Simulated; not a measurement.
H2O on the 1x1 (101) surface of anatase TiO2 (cut with top plane O), one in a 2x1 cell, energies for each (39.6 Å²). Energies are against H2O(g), without zero-point or thermal terms; each row is named by its start (#2, #3: further inequivalent places of a kind).

Host crystal: anatase TiO2, with a band gap (PBE, scalar-relativistic without spin-orbit coupling).

Calculation: PBE with D3(BJ) dispersion (plane waves to 420 eV, PAW).

Set-up: 39 atoms, 9.4 Å thick at the start under the adsorbate (thin: gaps and levels are the slab's own); mesh 3x4x1; 0.01 eV smearing; dipole correction on; 14 atoms held, the rest relaxed; each run with such symmetry as its start has; no spin, no spin-orbit, no U.

A negative adsorption energy means that the adsorbate is more stable on the surface than in its reference. Starts that drift may end in the same place. Heights count from the host atoms within 0.3 Å of the top one.

| starting site | E_ads (eV) | height (Å) | nearest host atom (Å) | bonded to | change of the vacuum step (eV) | lateral drift (Å) |
|---|---|---|---|---|---|---|
| top O | -0.81 | 1.25 | Ti 2.34 | Ti | -0.53 | 2.7 |
| top O #2 | -0.81 | 1.25 | Ti 2.34 | Ti | -0.53 | 2.0 |
| over Ti at depth 0.9 Å | -0.81 | 1.25 | Ti 2.33 | Ti | -0.53 | 1.1 |
| over Ti at depth 1.4 Å | -0.81 | 1.25 | Ti 2.34 | Ti | -0.52 | 2.3 |
| hollow O-O-O over O at depth 4.4 Å | -0.81 | 1.25 | Ti 2.34 | Ti | -0.53 | 3.1 |
